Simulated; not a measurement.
Band structure of Cl (P1, 4 atoms in the cell).

```yaml
crystal:
  lattice:
    - [2.24000, -3.12000, 0.00000]
    - [2.24000, 3.12000, 0.00000]
    - [0.00000, 0.00000, 8.26000]
  atoms:
    - { symbol: Cl, position: [0.87731, 0.88016, 0.89943] }
    - { symbol: Cl, position: [0.62048, 0.61789, 0.39772] }
    - { symbol: Cl, position: [0.38146, 0.37820, 0.60284] }
    - { symbol: Cl, position: [0.12075, 0.12376, 0.10000] }
```

Method of the run: PBE, PAW files (plane waves).

Settings: kpoints.mp_grid.grid = 7 7 3; hamiltonian.xc = pbe; hamiltonian.pseudopotentials = {kind: paw} (the program's default PAW files); scf.occupations.method = fermi_dirac; scf.occupations.width = 0.02 eV; kpoints.band_path.npoints = 8.

The starting cell has typed, rounded lattice constants, without a prior relaxation at this level. Its atoms were displaced at random from the sites of space group no. 64.

### Question
Predict the gap along the standard path and the places of the band edges.

### Answer
The gap along the path is 2.54 eV, from R to a point between Γ and X; the smallest direct gap on it is 2.56 eV. Another conduction valley lies within 0.1 eV, so the order of the valleys is not sure.

Levels in eV from the top of the valence band on the path, bands 11 to 17:
```json
[
 {"point": "Γ", "11": "-0.68", "12": "-0.31", "13": "-0.11", "14": "-0.01", "15": "2.54", "16": "3.24", "17": "6.87"},
 {"point": "X", "11": "-0.90", "12": "-0.70", "13": "-0.21", "14": "-0.03", "15": "2.72", "16": "2.97", "17": "8.51"},
 {"point": "S", "11": "-0.58", "12": "-0.55", "13": "-0.14", "14": "-0.13", "15": "2.93", "16": "3.09", "17": "8.22"},
 {"point": "R", "11": "-0.47", "12": "-0.44", "13": "-0.03", "14": "0.00", "15": "2.80", "16": "2.96", "17": "8.44"},
 {"point": "A", "11": "-0.47", "12": "-0.44", "13": "-0.43", "14": "-0.40", "15": "2.74", "16": "2.90", "17": "9.09"},
 {"point": "Z", "11": "-0.59", "12": "-0.58", "13": "-0.06", "14": "-0.06", "15": "2.73", "16": "2.89", "17": "7.36"},
 {"point": "Y", "11": "-1.04", "12": "-0.90", "13": "-0.30", "14": "-0.04", "15": "2.64", "16": "2.95", "17": "8.34"},
 {"point": "X1", "11": "-0.90", "12": "-0.70", "13": "-0.21", "14": "-0.03", "15": "2.72", "16": "2.97", "17": "8.51"},
 {"point": "A1", "11": "-0.47", "12": "-0.44", "13": "-0.43", "14": "-0.40", "15": "2.74", "16": "2.90", "17": "9.09"},
 {"point": "T", "11": "-0.67", "12": "-0.66", "13": "-0.54", "14": "-0.50", "15": "2.66", "16": "2.81", "17": "8.77"}
]
```

Keys are those of the program.
